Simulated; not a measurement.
## W: shear stress against shear

W (bcc, Im-3m, 15.691 Å³/atom and stress up to 0.01 GPa in the relaxed cell, cube axes along x, y and z) under an engineering shear γ in the xy plane. PBEsol in a plane-wave DFT program (PAW, default set), 420 eV, 29×29×29 Γ-centred mesh, Fermi-Dirac smearing 0.10 eV. Stress is positive for a compressed cell.

Here s stands for strain and y for shear stress.

| strain (%) | shear stress (GPa) |
|---|---|
| 0.00 | 0.00 |
| 0.58 | -0.86 |
| 1.14 | -1.69 |
| 1.72 | -2.56 |
| 4.00 | ? |

Fit y of the 4 rows that show it with a straight line. Means: s 0.86000, y -1.277. About the means, the sum of products is -2.4340 and the sum of squares of s is 1.6360; the slope is their ratio. Least squares gives y = 0.002 - 1.4878·s. Residuals (row less fit): -0.002, 0.001, 0.004, -0.003; standard error 0.004 (degrees of freedom: 2). The slope gives the elastic constant C44 = about 150 GPa.

### Question
Predict the withheld y at s = 4.00 from the fit, and compare with the calculation.

### Answer
y = 0.002 - 1.4878 × 4.00 = -5.949 GPa. The calculation gives -6.00 GPa, 0.051 GPa below the prediction (0.8 % of the range of y in the table). The row lies outside the fitted rows, so this is an extrapolation. The scatter of the fitted rows lies at the last printed digit.

A polynomial of degree 3 through the 7 other runs of the series gives -6.00 there, so most of the miss is curvature that the fit leaves out. In a metal these values are sensitive to mesh and smearing; energies are taken to zero smearing, stresses follow the free energy. Spin-orbit coupling is left out, which can shift these values for the heavy elements here. Rows are the converged runs of the series near zero and its far end; series whose fitted rows scatter by over a few per cent of the range, as at a crossing or softening among them, aren't shown in this form, nor equations of state whose B0' disagrees with the runs' pressures. Most that stay on the fit to the last digits aren't either.
